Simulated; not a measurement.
Consider NbN in the rock salt structure (space group Fm-3m, No. 225; a = 4.412 Å; relaxed with 0.1 eV smearing). Axes: x, y, z lie along the cube axes.

All numbers come from Kohn–Sham DFT with the r2SCAN functional, run with PAW and 500 eV plane waves, scalar-relativistic without spin-orbit coupling, earlier PAW set.

Before the change:

```
Quantity  Value
--------  -----
Band gap   zero
```

Now apply this change: biaxial strain −0.75 %, plane normal [001], relaxed out of plane (Cartesian); in-plane vectors clamped, the third vector and the atoms free.

Problem. Predict the new energy relative to the base.

Solution. The energy goes up by 3.0 meV/atom.

Problem. What happens to the band gap?

Solution. The band gap is still zero.

Stability against distortions was not tested. All final runs are without spin polarisation.
